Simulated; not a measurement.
## VO2: isotropic strain −2.57 %

The reference is VO2 in the rutile structure (space group P4_2/mnm, No. 136; a = 4.5403 Å, c = 2.8303 Å; ferromagnetic).

Perturbation: the cell is scaled by 0.9743 in all directions, atoms relaxed at fixed cell.

Computed with r2SCAN, no SOC. Γ-centred 10×10×16 mesh, Fermi–Dirac width 0.05 eV.

```tsv
quantity	base	changed	shift
energy relative to the base (free energy F)	0 meV/atom	+50 meV/atom	+50 meV/atom
band gap	zero	zero	–
magnetic state	ferromagnetic	ferromagnetic	–
largest site moment	0.89 μB	0.83 μB	-0.053 μB
largest internal atomic displacement	–	0.020 Å	–
```

Cost of the whole job for the changed cell (relaxation, final SCF and bands): very roughly 3 core-minutes.

The magnetic state is the one reached from the starting moments; the real material's order can differ, and small cells can't hold many antiferromagnetic ones. Whether these cells are dynamically stable was not tested. No Hubbard U is applied, and correlation can decide whether such a compound is a metal.
